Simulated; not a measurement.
A structure of Pd-slab on MoS2 (a run towards one local minimum of the spacing) (MoS2 trigonal-prismatic (1H); layers strained to one cell) off equilibrium:

```
CELL_PARAMETERS angstrom
      5.46286     0.00000     0.00000
     -2.73143     4.73097     0.00000
      0.00000     0.00000    30.75800
ATOMIC_POSITIONS crystal
  S  0.33333 0.00000 0.29261
  S  0.66667 0.66667 0.29261
  S  0.00000 0.33333 0.29261
  Mo 0.33333 0.33333 0.34333
  Mo 0.66667 0.00000 0.34333
  Mo 0.00000 0.66667 0.34333
  S  0.33333 0.00000 0.39404
  S  0.66667 0.66667 0.39404
  S  0.00000 0.33333 0.39404
  Pd 0.16667 0.33333 0.48833
  Pd 0.16667 0.83333 0.48833
  Pd 0.66667 0.33333 0.48833
  Pd 0.66667 0.83333 0.48833
  Pd 0.00000 0.00000 0.56135
  Pd 0.00000 0.50000 0.56135
  Pd 0.50000 0.00000 0.56135
  Pd 0.50000 0.50000 0.56135
  Pd 0.83333 0.16667 0.63436
  Pd 0.83333 0.66667 0.63436
  Pd 0.33333 0.16667 0.63436
  Pd 0.33333 0.66667 0.63436
  Pd 0.16667 0.33333 0.70738
  Pd 0.16667 0.83333 0.70738
  Pd 0.66667 0.33333 0.70738
  Pd 0.66667 0.83333 0.70738
```

The numbers are results of PBE+D3(BJ) (plane waves to 420 eV, PAW), not measurements. No spin–orbit coupling; the runs are not spin-polarised. Its k-point mesh 9×9×1, Fermi–Dirac width 0.05 eV. A dipole correction is on.

What forces act on the atoms (eV/Å, in the order given)?


```json
[
 {"atom": "S1", "Fx": "-0.001", "Fy": "-0.002", "Fz": "-0.143"},
 {"atom": "S2", "Fx": "-0.001", "Fy": "0.002", "Fz": "-0.143"},
 {"atom": "S3", "Fx": "0.002", "Fy": "0.000", "Fz": "-0.143"},
 {"atom": "Mo4", "Fx": "-0.009", "Fy": "0.002", "Fz": "0.070"},
 {"atom": "Mo5", "Fx": "0.003", "Fy": "-0.009", "Fz": "0.070"},
 {"atom": "Mo6", "Fx": "0.006", "Fy": "0.007", "Fz": "0.070"},
 {"atom": "S7", "Fx": "-0.033", "Fy": "-0.062", "Fz": "0.553"},
 {"atom": "S8", "Fx": "-0.037", "Fy": "0.060", "Fz": "0.553"},
 {"atom": "S9", "Fx": "0.070", "Fy": "0.002", "Fz": "0.553"},
 {"atom": "Pd10", "Fx": "-0.105", "Fy": "0.006", "Fz": "-0.611"},
 {"atom": "Pd11", "Fx": "0.058", "Fy": "0.088", "Fz": "-0.611"},
 {"atom": "Pd12", "Fx": "0.000", "Fy": "0.000", "Fz": "-0.459"},
 {"atom": "Pd13", "Fx": "0.047", "Fy": "-0.094", "Fz": "-0.611"},
 {"atom": "Pd14", "Fx": "0.000", "Fy": "0.000", "Fz": "0.165"},
 {"atom": "Pd15", "Fx": "-0.008", "Fy": "0.024", "Fz": "0.139"},
 {"atom": "Pd16", "Fx": "0.025", "Fy": "-0.005", "Fz": "0.139"},
 {"atom": "Pd17", "Fx": "-0.017", "Fy": "-0.020", "Fz": "0.139"},
 {"atom": "Pd18", "Fx": "0.003", "Fy": "0.000", "Fz": "-0.180"},
 {"atom": "Pd19", "Fx": "-0.001", "Fy": "0.003", "Fz": "-0.180"},
 {"atom": "Pd20", "Fx": "-0.002", "Fy": "-0.003", "Fz": "-0.180"},
 {"atom": "Pd21", "Fx": "0.000", "Fy": "0.000", "Fz": "-0.181"},
 {"atom": "Pd22", "Fx": "0.000", "Fy": "0.001", "Fz": "0.250"},
 {"atom": "Pd23", "Fx": "0.001", "Fy": "0.000", "Fz": "0.250"},
 {"atom": "Pd24", "Fx": "0.000", "Fy": "0.000", "Fz": "0.245"},
 {"atom": "Pd25", "Fx": "-0.001", "Fy": "-0.001", "Fz": "0.250"}
]
```
